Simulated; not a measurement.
```
CELL_PARAMETERS angstrom
      4.06417     0.00000     0.00000
      0.00000     4.06417     0.00000
      0.00000     0.00000    11.46540
ATOMIC_POSITIONS crystal
  Al 0.00000 0.00000 0.00000
  As 0.50000 0.00000 0.12403
  Ga 0.50000 0.50000 0.24975
  As 0.00000 0.50000 0.37492
  Ga 0.00000 0.00000 0.50000
  As 0.50000 0.00000 0.62508
  Ga 0.50000 0.50000 0.75025
  As 0.00000 0.50000 0.87597
```

All values below come from PBE (plane waves to 420 eV, PAW). Scalar-relativistic, without spin–orbit coupling; PBE gaps are too small against experiment. Its k-point mesh 8×8×3, Fermi–Dirac width 0.01 eV.

Question: This cell holds two materials in layers. Name them, and give its gap.

Answer: A (001) superlattice of 1 double layers of AlAs and 3 of GaAs (both in the zinc blende type), in-plane lattice that of GaAs; the cell holds Al1As4Ga3.
- strain of bulk AlAs held on this lattice, in plane and along the normal: +0.33 %, then -0.33 %
- PBE gap of the superlattice over the mesh and listed points off it: 0.52 eV
